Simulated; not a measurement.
**GeO2: response to strain**

The parent structure is GeO2 in the rutile structure (space group P4_2/mnm, No. 136).

```
CELL_PARAMETERS angstrom
      4.48750     0.00000     0.00000
      0.00000     4.48750     0.00000
      0.00000     0.00000     2.90497
ATOMIC_POSITIONS crystal
  Ge 0.00000 0.00000 0.00000
  Ge 0.50000 0.50000 0.50000
  O  0.30714 0.30714 0.00000
  O  0.80714 0.19286 0.50000
  O  0.19286 0.80714 0.50000
  O  0.69286 0.69286 0.00000
```

Cartesian axes are those of the cell as printed.

Strains are applied to the cell and any free atomic positions relax; under biaxial strain the out-of-plane vector relaxes too.

Levels (PAW): PBE (420 eV, no spin-orbit coupling); r2SCAN (500 eV, no spin-orbit coupling).

The base cell above is that of PBE; each level relaxes its own structures.

```csv
case,"shift of the gap caused by the change, PBE","shift of the gap caused by the change, r2SCAN"
"biaxial strain −2.06 %, plane normal [001], relaxed out of plane",+0.18 eV,+0.25 eV
"biaxial strain +0.30 %, plane normal [001], relaxed out of plane",-0.02 eV,-0.03 eV
"biaxial strain +4.66 %, plane normal [001], relaxed out of plane",-0.14 eV,-0.32 eV
isotropic strain −0.13 %,+0.05 eV,+0.05 eV
isotropic strain +1.27 %,-0.44 eV,-0.51 eV
tensor shear ε_xz = −2.05 %,-0.01 eV,-0.01 eV
"strain tensor (xx, yy, zz, yz, xz, xy) = (−1.71, +0.39, +0.07, −1.52, −0.14, −0.37) %",+0.13 eV,+0.15 eV
"strain tensor (xx, yy, zz, yz, xz, xy) = (+0.87, −0.03, +0.87, −0.97, −0.07, +1.81) %",-0.23 eV,-0.26 eV
```

The two levels differ by at most about 0.18 eV. They disagree on the order of strain tensor (xx, yy, zz, yz, xz, xy) = (+0.87, −0.03, +0.87, −0.97, −0.07, +1.81) % and biaxial strain +4.66 %, plane normal [001], relaxed out of plane.

No phonon test of stability was made.
